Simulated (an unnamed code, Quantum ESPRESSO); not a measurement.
A Quantum ESPRESSO input for a self-consistent single point of BaCdSbF (P1, 8 atoms in the cell) (DFT, PBEsol, plane waves, GBRV 1.5 ultrasoft (PBESOL) pseudopotentials):

```fortran
&CONTROL
  calculation = 'scf',
  prefix = 'run',
  outdir = './tmp',
  pseudo_dir = './',
  tprnfor = .true.,
  tstress = .true.,
/
&SYSTEM
  ibrav = 0,
  nat = 8,
  ntyp = 4,
  ecutwfc = 40,
  ecutrho = 200,
  occupations = 'smearing',
  smearing = 'fd',
  degauss = 0.000734986,
/
&ELECTRONS
  conv_thr = 1.0e-11,
  mixing_beta = 0.3,
/
ATOMIC_SPECIES
Ba   137.3270  ba_pbesol_v1.uspp.F.UPF
Cd   112.4140  cd_pbesol_v1.uspp.F.UPF
Sb   121.7600  sb_pbesol_v1.4.uspp.F.UPF
F     18.9984  f_pbesol_v1.4.uspp.F.UPF
ATOMIC_POSITIONS {crystal}
Ba   -0.0021170000    0.5040430000    0.6402040000
Ba    0.4932990000    0.0123490000    0.3612450000
Cd    0.5049530000    0.4757860000   -0.0011600000
Cd   -0.0032750000   -0.0002510000    0.0003930000
Sb    0.0095320000    0.5021530000    0.1893340000
Sb    0.4897980000    0.0110040000    0.8156570000
F     0.5113050000    0.5000790000    0.4966890000
F    -0.0034950000   -0.0051640000    0.4976380000
K_POINTS {automatic}
3 3 2  0 0 0
CELL_PARAMETERS {angstrom}
   4.6326300000     0.0000000000     0.0000000000
   0.0000000000     4.6326300000     0.0000000000
   0.0000000000     0.0000000000     9.8063600000
```

Task: Give the unnamed-code input for the same structure, mesh, smearing and functional.

Result: This is the input that was run; spellings and numerical settings could be chosen otherwise.

Unnamed-code input:
```yaml
crystal:
  lattice:
    - [4.632630, 0.000000, 0.000000]
    - [0.000000, 4.632630, 0.000000]
    - [0.000000, 0.000000, 9.806360]
  atoms:
    - { symbol: Ba, position: [-0.002117, 0.504043, 0.640204] }
    - { symbol: Ba, position: [0.493299, 0.012349, 0.361245] }
    - { symbol: Cd, position: [0.504953, 0.475786, -0.001160] }
    - { symbol: Cd, position: [-0.003275, -0.000251, 0.000393] }
    - { symbol: Sb, position: [0.009532, 0.502153, 0.189334] }
    - { symbol: Sb, position: [0.489798, 0.011004, 0.815657] }
    - { symbol: F, position: [0.511305, 0.500079, 0.496689] }
    - { symbol: F, position: [-0.003495, -0.005164, 0.497638] }
kpoints:
  mp_grid:
    grid: [3, 3, 2]
hamiltonian:
  xc: pbesol
  pseudopotentials:
    paw: { folder: ./paw }
    kind: paw
scf:
  occupations:
    method: fermi_dirac
    width: 0.01 eV
output:
  forces: true
  eigenvalues: true
  stress: true
```

Basis, cutoffs, solver keys and any potentials are the target program's own. This input uses DFT, PBEsol, plane waves, PAW files made with PBE.

The starting cell comes from a database of computed structures (which also holds hypothetical and non-ambient phases and stackings), without a prior relaxation at this level. For this run, on top of that: atoms moved at random.
